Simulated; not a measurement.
Start from KNbO$_{3}$ in the cubic perovskite structure (space group Pm-3m, No. 221; a = 3.9867 Å). Axes: x, y, z lie along the cube axes.

Calculations: unnamed code, PBEsol, PAW, cutoff 420 eV, no SOC, earlier PAW set.

Strains are applied to the cell and any free atomic positions relax; under stress the whole cell relaxes.

One change was made to it. Results:

The smallest direct gap decreases by 0.11 eV, from 2.18 eV to 2.07 eV; the energy goes up by 3.9 meV/atom.

Problem. Which change produced these results?
A) strain tensor (xx, yy, zz, yz, xz, xy) = (+1.05, +0.67, +1.01, +0.12, +0.28, −0.67) %
B) uniaxial stress, 2 GPa tension along x
C) tensor shear ε_yz = −1.62 %

Solution. C, tensor shear ε_yz = −1.62 %. For comparison, the energy relative to the base in the other runs: uniaxial stress, 2 GPa tension along x gives +0.4 meV/atom; strain tensor (xx, yy, zz, yz, xz, xy) = (+1.05, +0.67, +1.01, +0.12, +0.28, −0.67) % gives +6.3 meV/atom.

Beyond what the load breaks, stability against distortions was not tested. Many cubic perovskites are stable only at high temperature; tilts and polar distortions were not tested. This is not the structure that KNbO3 has at room temperature and ambient pressure.
